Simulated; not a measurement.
## LiCl, response to strain

Base system: LiCl in the rock salt structure (space group Fm-3m, No. 225; a = 5.064 Å). Axes: x, y, z lie along the cube axes.

Strains are applied to the cell and any free atomic positions relax.

Computed with PBEsol/PAW, no SOC.

Notes on the quantities. energy relative to the base: free energy F; pressure: mean of the normal stresses, compression positive.

```tsv
change	band gap	energy relative to the base	pressure
base	6.35 eV	0 meV/atom	0.0 kbar
tensor shear ε_xy = +1.71 %	6.23 eV	+1.5 meV/atom	0.2 kbar
tensor shear ε_xy = +0.29 %	6.33 eV	0.0 meV/atom	0.0 kbar
tensor shear ε_xy = +2.00 %	6.21 eV	+2.1 meV/atom	0.3 kbar
tensor shear ε_xy = +1.43 %	6.25 eV	+1.1 meV/atom	0.2 kbar
tensor shear ε_xy = +1.14 %	6.27 eV	+0.7 meV/atom	0.1 kbar
tensor shear ε_xy = +0.86 %	6.29 eV	+0.4 meV/atom	0.1 kbar
tensor shear ε_xy = +0.57 %	6.31 eV	+0.2 meV/atom	0.0 kbar
```

No phonon test of stability was made.
